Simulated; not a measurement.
Sn on the Ti site in metastable anatase TiO2 (start: the Ti site; 108-site cell, 2×2×2 shifted sampling), O-rich (Δμ(Ti) = -9.15 eV, Δμ(Sn) = -4.88 eV, bounded by SnO2 (Pnnm); only phases computed here count, gases as isolated molecules at 0 K). These are PBE, PAW (plane waves to 420 eV) values and carry that method's errors. In charge state 0 (not spin-polarised) the formation energy is 0.49 eV. The crystal has 2.86 × 10^22 Ti sites per cm³.

### Question
Estimate the equilibrium concentration at 900 K in the dilute limit, leaving out vibrational entropy and degeneracy.

### Answer
kT = 0.0776 eV; c = N exp(−E_f / kT) = 2.86 × 10^22 × exp(−6.3) ≈ 5 × 10^19 cm^-3. An error of 0.2 eV in E_f moves this by a factor of 13.
